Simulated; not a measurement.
Reference: ZnS (P6_3mc), PBEsol with spin-orbit coupling, rigid bands (plane waves, PAW); axes and stresses refer to this cell.

```yaml
crystal:
  lattice:
    - [3.78211, 0.00000, 0.00000]
    - [-1.89106, 3.27541, 0.00000]
    - [0.00000, 0.00000, 6.20778]
  atoms:
    - { symbol: Zn, position: [0.33333, 0.66667, 0.00041] }
    - { symbol: Zn, position: [0.66667, 0.33333, 0.50041] }
    - { symbol: S, position: [0.33333, 0.66667, 0.37459] }
    - { symbol: S, position: [0.66667, 0.33333, 0.87459] }
```

- hole mass along z: 1.52 mₑ
- electron conductivity mass: 0.182 mₑ
- Seebeck coefficient, n-type 1e19 cm⁻³: -106 μV/K

Change: uniaxial stress zz = 2 GPa (compression positive). What happens to hole mass along z, electron conductivity mass, Seebeck coefficient, n-type 1e19 cm⁻³?

hole mass along z falls to 1.02 mₑ; electron conductivity mass moves little, to 0.184 mₑ; Seebeck coefficient, n-type 1e19 cm⁻³ moves little, to -107 μV/K.

Masses are for dilute carriers at 300 K, harmonic means over directions unless an axis is named. Seebeck coefficients are for the stated density at 300 K, with one relaxation time for all states and whether or not that doping can be reached. Stresses and pressures are the targets of the relaxation.  The structure type is held under load, also where the real crystal would transform.

ZnS (P6_3mc) is not the form stable at room temperature and pressure; it is a metastable, high-pressure, high- or low-temperature or hypothetical form.
